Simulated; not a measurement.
A computed series for MoS2: element substitutions

The parent structure is MoS₂ in the 2H-MoS2 type structure (space group P6_3/mmc, No. 194; a = 3.149 Å, c = 12.090 Å; layered, stacked along the Cartesian z axis).

Each row replaces one element on all its sites; cell and atoms are relaxed.

Level of theory: PBE-D3(BJ)/PAW, scalar-relativistic without spin-orbit coupling.

| variant | c/a ratio | shortest interatomic distance |
|---|---|---|
| base | 3.839 | 2.400 Å |
| Mo → Re | 3.852 | 2.400 Å |
| S → Pd | 4.795 | 2.699 Å |
| Mo → Pb | 2.826 | 2.796 Å |

No symmetry-breaking start was tried, so stability is untested. As relaxed here, ReS2, MoPd2 and PbS2 are hypothetical phases, not in the database extracts checked. All final runs are without spin polarisation. MoPd2 and PbS2 changed shape or symmetry markedly on relaxing and may have left the parent's structure type. The program warned that a D3 coordination switch lies within reach, so dispersion energies are less smooth here.
